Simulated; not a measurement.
For BeSO4 (I-4, No. 82), PBE (plane waves, PAW) gives:

| Property | Value |
|---|---|
| lattice parameter a | 4.606 Å |
| c axis length | 6.976 Å |

Task: What does r²SCAN+rVV10 (plane waves, PAW) give for the same quantities?

Result: 
- lattice constant a: 4.422 Å (drops by 4.0 %)
- lattice parameter c: 6.911 Å (drops by 0.9 %)

Changes are worked out from the printed values.

Unless a cell is named, each level is at its own relaxed cell (PBE 12.33, r²SCAN+rVV10 11.26 Å³/atom).

The program's density-functional and Hartree–Fock values are scalar-relativistic unless marked +SOC, with PAW data made under PBE.
